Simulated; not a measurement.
Cell of (ZnS)4/(ZnSe)16 zinc blende (110) superlattice on ZnSe, relaxed at this level with a, b, angles of the cell held:

```
CELL_PARAMETERS angstrom
      4.05397     0.00000     0.00000
      0.00000     5.73216     0.00000
      0.00000     0.00000    39.88251
ATOMIC_POSITIONS crystal
  Zn 0.00000 0.01446 0.00029
  S  0.50000 0.24967 0.99969
  Zn 0.50000 0.51294 0.04611
  S  0.00000 0.75201 0.04666
  Zn 0.00000 0.01294 0.09340
  S  0.50000 0.25201 0.09286
  Zn 0.50000 0.51446 0.13923
  S  0.00000 0.74967 0.13982
  Zn 0.00000 0.99457 0.18781
  Se 0.50000 0.24898 0.18866
  Zn 0.50000 0.49725 0.23963
  Se 0.00000 0.74833 0.23922
  Zn 0.00000 0.99782 0.29011
  Se 0.50000 0.24779 0.29037
  Zn 0.50000 0.49838 0.34112
  Se 0.00000 0.74835 0.34102
  Zn 0.00000 0.99847 0.39184
  Se 0.50000 0.24847 0.39192
  Zn 0.50000 0.49867 0.44272
  Se 0.00000 0.74867 0.44269
  Zn 0.00000 0.99876 0.49351
  Se 0.50000 0.24876 0.49354
  Zn 0.50000 0.49882 0.54435
  Se 0.00000 0.74883 0.54434
  Zn 0.00000 0.99882 0.59516
  Se 0.50000 0.24883 0.59517
  Zn 0.50000 0.49876 0.64600
  Se 0.00000 0.74876 0.64598
  Zn 0.00000 0.99867 0.69680
  Se 0.50000 0.24867 0.69682
  Zn 0.50000 0.49847 0.74767
  Se 0.00000 0.74847 0.74759
  Zn 0.00000 0.99838 0.79839
  Se 0.50000 0.24835 0.79850
  Zn 0.50000 0.49782 0.84940
  Se 0.00000 0.74779 0.84914
  Zn 0.00000 0.99725 0.89989
  Se 0.50000 0.24833 0.90030
  Zn 0.50000 0.49457 0.95170
  Se 0.00000 0.74898 0.95085
```

Method: PBE (plane waves to 420 eV, PAW). Spin–orbit coupling is left out. Its k-point mesh 6×4×1, Fermi–Dirac width 0.01 eV.

Question: Give the plane-averaged electrostatic potential energy of an electron along the normal (the smooth PAW potential), about its mean over the cell.

Answer: 
| z (Å) | V (eV) |
|---|---|
| 0.000 | -3.15 |
| 0.443 | -1.13 |
| 0.886 | 2.56 |
| 1.329 | -0.41 |
| 1.773 | -3.14 |
| 2.216 | -1.78 |
| 2.659 | 2.32 |
| 3.102 | 0.57 |
| 3.545 | -2.89 |
| 3.988 | -2.44 |
| 4.431 | 1.56 |
| 4.875 | 1.33 |
| 5.318 | -2.55 |
| 5.761 | -2.73 |
| 6.204 | 0.94 |
| 6.647 | 2.46 |
| 7.090 | -0.90 |
| 7.533 | -2.10 |
| 7.977 | -0.43 |
| 8.420 | 2.91 |
| 8.863 | 1.23 |
| 9.306 | -1.58 |
| 9.749 | -1.77 |
| 10.340 | 2.07 |
| 10.783 | 2.08 |
| 11.226 | -1.17 |
| 11.669 | -2.00 |
| 12.112 | 0.01 |
| 12.556 | 3.11 |
| 12.999 | 0.51 |
| 13.442 | -1.87 |
| 13.885 | -1.47 |
| 14.328 | 1.52 |
| 14.771 | 2.57 |
| 15.214 | -0.81 |
| 15.658 | -2.07 |
| 16.101 | -0.45 |
| 16.544 | 2.90 |
| 16.987 | 1.04 |
| 17.430 | -1.68 |
| 17.873 | -1.71 |
| 18.316 | 0.96 |
| 18.760 | 2.94 |
| 19.203 | -0.40 |
| 19.646 | -2.07 |
| 20.089 | -0.85 |
| 20.532 | 2.51 |
| 20.975 | 1.60 |
| 21.418 | -1.43 |
| 21.862 | -1.90 |
| 22.305 | 0.43 |
| 22.748 | 3.12 |
| 23.191 | 0.06 |
| 23.634 | -2.00 |
| 24.077 | -1.20 |
| 24.520 | 2.01 |
| 24.963 | 2.14 |
| 25.407 | -1.11 |
| 25.850 | -2.02 |
| 26.293 | -0.06 |
| 26.736 | 3.10 |
| 27.179 | 0.56 |
| 27.622 | -1.86 |
| 28.065 | -1.49 |
| 28.509 | 1.46 |
| 28.952 | 2.62 |
| 29.395 | -0.75 |
| 29.986 | -1.86 |
| 30.429 | 0.56 |
| 30.872 | 3.10 |
| 31.315 | -0.07 |
| 31.758 | -2.02 |
| 32.201 | -1.10 |
| 32.645 | 2.15 |
| 33.088 | 2.01 |
| 33.531 | -1.18 |
| 33.974 | -2.00 |
| 34.417 | 0.04 |
| 34.860 | 3.14 |
| 35.303 | 0.41 |
| 35.747 | -1.90 |
| 36.190 | -1.38 |
| 36.633 | 1.65 |
| 37.076 | 2.63 |
| 37.519 | -0.73 |
| 37.962 | -2.12 |
| 38.405 | -0.61 |
| 38.849 | 2.73 |
| 39.292 | 0.42 |
| 39.735 | -2.91 |
